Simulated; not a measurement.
Take W₂C (space group P-3m1, No. 164; a = 3.0415 Å, c = 4.6473 Å) as the base. Axes: x lies along a and z along c of the hexagonal cell.

Calculations: r2SCAN+rVV10 (plane waves to 500 eV, PAW, without spin-orbit coupling).

Before the change:

- Volume per atom = 12.41 Å³
- Pressure = 0.0 GPa

It is then changed as follows: biaxial strain +2.11 %, plane normal [001], relaxed out of plane (Cartesian); in-plane vectors clamped, the third vector and the atoms free.

Question: How does this affect the volume per atom?

Answer: The volume per atom grows by 0.29 Å³ (12.41 Å³ → 12.70 Å³).

Question: Estimate the effect on the pressure.

Answer: The pressure (mean of the normal stresses, compression positive) goes from zero to -6.4 GPa.

Whether these cells are dynamically stable was not tested. The final runs are not spin-polarised.

The program is a code for electronic structure.
